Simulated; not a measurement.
Slabs of growing thickness of the unreconstructed (111) surface of ScAl3 (top plane 3 Al + Sc, bottom plane 3 Al + Sc), cut through 12 bonds a cell: one cell (area 29.204 Å²), one k-mesh (8x8x1), Fermi-Dirac smearing 0.1 eV, no spin, all atoms relaxed, both faces alike. ε = E − N × (-937.44 eV), an offset taken to keep the numbers short.

All values below come from PBE (plane waves to 420 eV, PAW).

```tsv
atoms N	ε (eV)	work function (eV)
16	3.049	4.25
20	2.654	4.24
24	2.237	4.29
28	1.836	4.27
32	1.467	4.29
40	0.714	4.28
48	?	4.28
```

Fit ε = 2Aγ + N δ to the rows given, find the surface energy γ and predict ε for the thickest slab.

Least squares gives δ = -0.0975 eV an atom and an intercept of 4.592 eV, so γ = 4.592/(2 × 29.204) eV/Å² × 16.02 = 1.26 J/m². For N = 48: 4.592 + 48 × (-0.0975) = -0.088 eV; the run gave -0.044 eV, 0.044 eV from the prediction. Against a separate bulk run in a cell laid along the same planes the thickest slab gives γ = 1.22 J/m².

Left out: N = 8, N = 12 (under 5 Å); 2 runs of this family that did not converge or found no flat vacuum level.
